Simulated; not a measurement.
Consider the following.

```
BaS
1.0
    4.46994     0.00000     0.00000
    2.23497     3.87108     0.00000
    2.23497    -1.29036     3.76518
Ba S
1 1
Direct
  0.00000   0.00000   0.00000
  0.00000   0.50000   0.50000
```

No spin polarisation.

Level of theory: DFT with PBE, PAW potentials and a 420 eV plane-wave cutoff, without spin-orbit coupling. k-mesh 9×9×9 (Γ-centred); smearing 0.05 eV (Fermi–Dirac).

### Question
Predict the band gap, pressure and valence-band top at Γ.

### Answer
The band gap comes out as 2.18 eV, the pressure (mean of the normal stresses, compression positive) is 0.81 GPa and the valence-band top at Γ (three highest levels, from the VBM) is 0.00, 0.00, -0.07 eV.

The cells carry an imposed strain or load. Stability against distortions was not tested. The cell was made from BaS in the rock salt structure (space group Fm-3m, No. 225) by this change: biaxial strain −1.67 %, plane normal [111], relaxed out of plane.
